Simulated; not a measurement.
# BP: biaxial strain −2.00 %, plane normal [001], relaxed out of plane

The parent structure is BP in the zinc blende structure (space group F-43m, No. 216; a = 4.5484 Å). Axes: x, y, z lie along the cube axes.

Perturbation: biaxial strain −2.00 %, plane normal [001], relaxed out of plane (Cartesian); in-plane vectors clamped, the third vector and the atoms free.

Computed with PBE, spin-orbit coupling left out. Settings: 12×12×12 k-points, 0.05 eV Fermi–Dirac smearing.

```csv
quantity,base,changed,shift
volume per atom,11.76 Å³,11.39 Å³,-0.37 Å³
space group,F-43m (No. 216),I-4m2 (No. 119),–
shortest interatomic distance,1.969 Å,1.949 Å,-0.020 Å
energy relative to the base (free energy F),0 meV/atom,+12 meV/atom,+12 meV/atom
"pressure (mean of the normal stresses, compression positive)",0.01 GPa,5.46 GPa,+5.45 GPa
band gap,1.25 eV,0.98 eV,-0.27 eV
gap character,–,"indirect, Γ → k = (0.417, 0.417, 0) in the run's primitive reciprocal basis",–
smallest direct gap,3.39 eV,3.29 eV,-0.10 eV
electron mass,"1.3 mₑ along k, 0.23 mₑ across (off the special points)","1.3 mₑ along k, 0.23 mₑ across (off the special points)",–
"valence-band top at Γ (three highest levels, from the VBM)","0.00, 0.00, 0.00 eV","0.00, 0.00, -0.30 eV",–
"valley order (the lowest conduction-band minima on the path, energy above the VBM, named in the base's zone)","a point along ⟨100⟩, about 1.2 Å⁻¹ from Γ 1.25 eV","a point along [010], about 1.2 Å⁻¹ from Γ 0.98 eV; a point along [001], about 1.2 Å⁻¹ from Γ 1.36 eV",–
out-of-plane strain,–,+0.87 %,–
ratio −ε⊥/ε∥,–,0.43,–
mean in-plane stress (compression positive),–,+8.2 GPa,–
```

Final structure (turned so that z lies along the plane normal):

```
BP
1.0
    3.15186     0.00000     0.00000
    0.00000     3.15186     0.00000
    1.57593    -1.57593     2.29390
B P
1 1
Direct
  0.00000   0.00000   0.00000
  0.75000   0.75000   0.50000
```

Effective masses come from finite differences of ±0.01 Å⁻¹. Along k means along the line from Γ to the band edge. No phonon test of stability was made. k-point labels follow each cell's own Brillouin zone.
